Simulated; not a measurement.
Start from HgTe in the zinc blende structure (space group F-43m, No. 216).

```xyz
2
Lattice="0.0000 3.2549 3.2549 3.2549 0.0000 3.2549 3.2549 3.2549 0.0000" Properties=species:S:1:pos:R:3 pbc="T T T"
Hg     0.0000     0.0000     0.0000
Te     1.6274     1.6274     1.6274
```

Cartesian axes are those of the cell as printed.

The values are results of PBEsol (PAW, spin-orbit coupling left out), not measurements.

Perturbation: a pure shear with ε_xy = ε_yx = 0.0143; the atoms relax in the strained cell.

### Question
What happens to the largest internal atomic displacement, energy relative to the base and valley order?

### Answer
The largest internal atomic displacement amounts to 0.020 Å; the energy goes up by 1.8 meV/atom; the valley order (the lowest conduction-band minima on the path, energy above the VBM, named in the base's zone) is Γ 0.01 eV; L along [1-1-1] 0.48 eV; L along [111] 0.71 eV.

Spin-orbit coupling, missing from the scalar runs, can matter with Hg and Te. No phonon test of stability was made. All final runs are without spin polarisation.
